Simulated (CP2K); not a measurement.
**Short convergence ladders for a (001) slab of Cd (cut from a parent of space group no. 194; 2 atoms in the cell)**

```
Cd
1.0
    2.97106     0.00000     0.00000
   -1.48553     2.57301     0.00000
    0.00000     0.00000    16.80159
Cd
2
Cartesian
  1.48553   0.85767   9.80159
  0.00000   1.71534   7.00000
```

Base method: PBE, GPW, TZVP-MOLOPT-SR-GTH basis, GTH-PBE potentials (GTH_POTENTIALS) in CP2K.

Base settings: CUTOFF = 500 Ry; REL_CUTOFF = 60 Ry; SMEAR/METHOD = GAUSSIAN; SIGMA = 0.1 eV; KPOINTS/SCHEME = MONKHORST-PACK 6 6 1; GAMMA_CENTERED = T; XC_FUNCTIONAL = PBE; Cd/BASIS_SET = TZVP-MOLOPT-SR-GTH; Cd/POTENTIAL = GTH-PBE-q12; METHOD = GPW.

**The vacuum**

The mesh stays at the base's, so the ladder's end is converged at best in this setting alone.

Only quantities that move along the ladder and can be compared are tabulated; forces are left out, as grid noise moves with the cell. All steps have a single k-point along the slab's normal. At small vacuum the slabs' states overlap and would need more, so those rows mix the slabs' interaction with a k-point error, and their positive sign does not show that the slabs repel each other.

| vacuum between outermost atoms (Å) | free energy less the last step's (meV/atom) |
|---|---|
| 3.0 | 276.35 |
| 4.0 | 64.22 |
| 5.0 | -17.80 |
| 6.0 | -17.04 |
| 7.0 | -6.93 |
| 8.0 | -1.74 |
| 10.0 | -0.05 |
| 12.0 | 0.02 |
| 14.0 | -0.01 |
| 17.0 | 0.01 |
| 20.0 | -0.02 |
| 25.0 | -0.04 |
| 30.0 | 0.00 |

Smallest vacuum between outermost atoms (Å) that holds the free energy within 2 meV/atom of the last step, with all finer ones: 8.0; the step before is off by 6.9 meV/atom.

Two neighbours can agree and both be off: 5.0 and 6.0 differ by 0.76 meV/atom in the free energy, yet lie about 17 meV/atom from the last step.

**The k-point mesh**

Moved along: GAMMA_CENTERED.

Only quantities that move along the ladder and can be compared are tabulated.

```csv
KPOINTS/SCHEME,free energy less the last step's (meV/atom),largest difference of a force vector from the last step's (eV/Å)
MONKHORST-PACK 3 3 1,82.57,0.141
MONKHORST-PACK 4 4 1,32.69,0.323
MONKHORST-PACK 5 5 1,105.20,0.251
MONKHORST-PACK 6 6 1,3.38,0.184
MONKHORST-PACK 7 7 1,-34.11,0.153
MONKHORST-PACK 8 8 1,42.79,0.202
MONKHORST-PACK 9 9 1,-18.97,0.011
MONKHORST-PACK 11 11 1,18.46,0.052
MONKHORST-PACK 13 13 1,21.59,0.088
MONKHORST-PACK 15 15 1,4.86,0.115
MONKHORST-PACK 17 17 1,1.92,0.017
MONKHORST-PACK 20 20 1,-3.02,0.030
MONKHORST-PACK 24 24 1,1.73,0.008
MONKHORST-PACK 28 28 1,0.45,0.036
MONKHORST-PACK 33 33 1,0.00,0.000
```

Coarsest KPOINTS/SCHEME that holds the forces within 0.02 eV/Å: not settled: the last two steps still differ by 0.036 eV/Å, over half the tolerance, so the ladder does not show it.

Coarsest KPOINTS/SCHEME that holds the free energy within 1 meV/atom of the last step, with all finer ones: MONKHORST-PACK 28 28 1; the step before is off by 1.7 meV/atom.

**The cutoff of the density grid**

The mesh stays at the base's, so the ladder's end is converged at best in this setting alone.

Only quantities that move along the ladder and can be compared are tabulated.

| CUTOFF | free energy less the last step's (meV/atom) | largest difference of a force vector from the last step's (eV/Å) |
|---|---|---|
| 250 Ry | -0.86 | 0.030 |
| 300 Ry | -0.18 | 0.001 |
| 350 Ry | -0.15 | 0.001 |
| 420 Ry | 0.01 | 0.000 |
| 500 Ry | 0.00 | 0.003 |
| 600 Ry | 0.00 | 0.000 |
| 750 Ry | 0.00 | 0.000 |
| 1000 Ry | 0.00 | 0.000 |

Coarsest CUTOFF that holds the forces within 0.01 eV/Å of the last step, with all finer ones: 300 Ry; the step before is off by 0.030 eV/Å.

Coarsest CUTOFF that holds the free energy within 0.5 meV/atom of the last step, with all finer ones: 300 Ry; the step before is off by 0.86 meV/atom.

On the base run: the starting cell has typed, rounded lattice constants, without a prior relaxation at this level. The slab is cut from that crystal, and its faces are unrelaxed. Its lattice was rescaled by up to half a per cent. Values carry the incompleteness of an atom-centred basis. Without a gap this mesh is coarse (it stands for a supercell whose shortest in-plane vector is 18 Å).
